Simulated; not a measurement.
System: ZrH2 (I4/mmm, No. 139). Method: r²SCAN (PAW).

Settings: plane-wave cutoff 560 eV, 22×22×22 k mesh, Fermi–Dirac smearing 0.05 eV, scalar-relativistic PAW data made under PBE.

Computed at the level's own relaxed cell.

Problem. Predict the lattice constant a, c axis length and bulk modulus.

Solution. 
- lattice constant a: 3.520 Å
- c axis length: 4.433 Å
- bulk modulus: 137 GPa

The run finds no gap.

Note: the relaxation could not lower the start's symmetry, so the cell can be a saddle point above a distorted one; the bulk modulus is −V dP/dV from two relaxed cells at ±2 % in volume.

Computing time: roughly 90 core-seconds.
